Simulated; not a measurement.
Response to strain in ZnSe

Start from ZnSe in the zinc blende structure (space group F-43m, No. 216; a = 5.733 Å). Axes: x, y, z lie along the cube axes.

Strains are applied to the cell and any free atomic positions relax.

The values are results of PBE (PAW; 420 eV plane waves; scalar-relativistic without spin-orbit coupling), not measurements.

Notes on the quantities. energy relative to the base: free energy F.

| uniaxial strain ε_zz (%) | energy relative to the base (meV/atom) |
|---|---|
| -3 | 5.4 |
| -2.5 | ? |
| -2 | 2.4 |
| -1.5 | 1.3 |
| -1 | 0.6 |
| -0.5 | 0.1 |
| 0 | 0.0 |

### Question
Fit ΔE = Aε² + Bε³ (ε in %) to the rows shown and predict the withheld row.

### Answer
Least squares on the printed values gives A = 0.580 and B = -0.0067 meV/atom (largest residual 0.0 meV/atom); this predicts 3.7 meV/atom, and the run gives 3.7 meV/atom, in agreement.

Stability against distortions was not tested.
